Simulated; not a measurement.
A self-consistent single point of a (001) slab of NbO3 (cut from a parent of space group no. 99; 8 atoms in the cell) with the program.

Method: PBE (plane waves, PAW).

```xyz
8
Lattice="3.9272 0.0000 0.0000 0.0000 3.9272 0.0000 0.0000 0.0000 18.0258" Properties=species:S:1:pos:R:3 pbc="T T T"
Nb     0.0000     0.0000     7.9362
Nb     0.0000     0.0000    11.9376
O      1.9636     0.0000     8.0244
O      0.0000     1.9636     8.0244
O      0.0000     0.0000     6.0000
O      1.9636     0.0000    12.0258
O      0.0000     1.9636    12.0258
O      0.0000     0.0000    10.0014
```

Reference input (self-consistent single point, DFT, PBE, plane waves, default PAW files): kpoints.mp_grid.grid = 11 11 1; hamiltonian.xc = pbe; hamiltonian.pseudopotentials = {kind: paw} (the program's default PAW files); scf.occupations.method = methfessel_paxton; scf.occupations.width = 0.272 eV; efield.axis = 3; efield.dipole_correction = true. This run's input differs from it in these lines:

Input:
```diff
@@ -17,3 +17,3 @@
   mp_grid:
-    grid: [11, 11, 1]
+    grid: [5, 5, 1]
 hamiltonian:
```

Log, with long lists cut:

```
SCF iter   1: F=—  HF=-12509.033283 eV  |F-HF|=—  |Δ(HF+E_count)|=         —  Δρ=2.10e-2  dr2=4.27e0  ethr=1.77e-3  p=0.431 e·Å  D=2.80e-1 V/Å  ΔV_dip=-5.05 eV  dr2_dipole=1.63e0  V_vac-E_F(+/−)=4.19/9.25 eV  ⟨swp⟩=6.7  Hψ=1092  notcnv=0
all-band conjugate gradients solve this SCF's bands
efield: sawtooth ramp at fractional position 0.9500 (placed from the atoms, in the widest stretch of the axis that holds none …
   [... lines left out ...]
WARN: efield: at this solve's end the planar-averaged density reaches 1.12e-5 e/Å³ inside the ramp window [0.8945, 0.1055] (bound 1e-5 e/Å³), and -2.19e-6 e/Å³ …
SCF 1 converged in 13 iterations: F = -12508.851380 eV  dr2 = 2.41e-8
Stability not checked (fill_not_monotonic)
Free energy (F): -12508.851380 eV
Internal energy: -12508.828447 eV  (E = F + TS)
E sigma→0 (E₀):  -12508.845647 eV
Entropy (-TS):   -0.022933 eV (-2.867 meV/atom)
Fermi energy:    -2.312888 eV
Dipole field:    D = 0.251612 V/Å  (p = 0.386570 e·Å, saw-weighted, corrected)
Work function:   Φ+ = withheld (plateau slope 2.7e-2 eV/Å)   Φ− = withheld (plateau slope 2.5e-2 eV/Å)
Levels:          The Fermi level and band energies are counted from a zero that moves with the ramp; work functions are not
   [... lines left out ...]
  atom   2  Nb     0.00000000     0.00000000    -5.46841993
  atom   3  O     -0.00000000     0.00000000    -0.10202918
  atom   4  O      0.00000000     0.00000000    -0.10202918
  atom   5  O     -0.00000000     0.00000000     1.93701762
  atom   6  O     -0.00000000     0.00000000     1.48026291
  atom   7  O      0.00000000     0.00000000     1.48026291
  atom   8  O      0.00000000     0.00000000     2.78538250
```

The run converged in 13 iterations. Against the reference run the free energy stays essentially unchanged (within 1 meV/atom) and the largest force goes from 5.392 to 5.468 eV/Å.

The starting cell comes from a database of computed structures (which also holds hypothetical and non-ambient phases and stackings), without a prior relaxation at this level. The slab is cut from that crystal, and its faces are unrelaxed. Its lattice was rescaled in the plane by a random factor within 2.5 % of one. Spin polarisation is off. Forces in this geometry exceed 1 eV/Å.
